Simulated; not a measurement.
Band offsets of GaP less Si at a (110) junction, both in the zinc blende type on the lattice of Si strained by +1 %, plain interfaces, from a 7/7 superlattice relaxed at PBE. Every level ran on that geometry; hybrids on coarser meshes.

Levels used, each named beside its values: PBE (plane waves to 420 eV, PAW); r2SCAN (plane waves to 500 eV, PAW); HSE06 (plane waves to 420 eV, PAW); HSE06 with spin-orbit coupling (plane waves to 420 eV, PAW). Geometries and values that name no level are of the first. Values not marked SOC have no spin–orbit coupling; PBE gaps are too small against experiment. Its k-point mesh 6×5×1, Fermi–Dirac width 0.01 eV. HSE06 ran on meshes of its own (5×4×5, 4×3×1, 4×3×5, 4×3×4); its edges and gaps are taken over the mesh and over extra points off it, mostly where PBE has its edges.

| level | valence offset (eV) | conduction offset (eV) | alignment |
|---|---|---|---|
| PBE | -0.37 | +0.61 | type I |
| r2SCAN | -0.42 | +0.74 | type I |
| HSE06 edges, PBE line-up | ? | ? | ? |
| HSE06 | ? | ? | – |
| HSE06+SOC | ? | ? | ? |

### Question
Complete the blanks.

### Answer

- HSE06 edges, PBE line-up, valence offset (eV): -0.46
- HSE06 edges, PBE line-up, conduction offset (eV): +0.76
- HSE06 edges, PBE line-up, alignment: type I
- HSE06, valence offset (eV): -0.45
- HSE06, conduction offset (eV): +0.76
- HSE06+SOC, valence offset (eV): -0.43
- HSE06+SOC, conduction offset (eV): +0.79
- HSE06+SOC, alignment: type I

Against the last row, PBE's valence offset differs by +0.06 eV and its conduction offset by -0.18 eV (PBE less that row).
